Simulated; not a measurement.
Results of r²SCAN+rVV10 (plane waves, PAW) for chalcopyrite LiInTe2.

Settings: plane-wave cutoff 560 eV, 8×8×8 k mesh, Fermi–Dirac smearing 0.01 eV, scalar-relativistic PAW data made under PBE.

Energies at three volumes about the minimum:

| V (Å³/atom) | E − E_lowest (meV/atom) |
|---|---|
| 32.012 | 1.15 |
| 32.665 | 0.00 |
| 33.318 | 1.11 |

Q: Fit a parabola by hand: where is the minimum, and what is the bulk modulus?

A: Slopes: (0.00 − 1.15)/(32.665 − 32.012) = -1.761 and (1.11 − 0.00)/(33.318 − 32.665) = 1.700 meV/Å³. Curvature E″ = 2 × (1.700 − (-1.761))/(33.318 − 32.012) = 5.300 meV/Å⁶. From the middle of the first interval, the slope vanishes at V0 = 32.3385 − (-1.761)/5.300 = 32.671 Å³/atom. B = V0 E″ = 32.671 × 5.300 meV/Å³ × 0.1602 GPa per meV/Å³ = 27.7 GPa. The full Birch–Murnaghan fit to all volumes gives V0 = 32.659 Å³/atom and B0 = 27.7 GPa.

Shape and atoms are relaxed at each volume.

Note: the bulk modulus comes from volumes at which shape and atoms were relaxed.
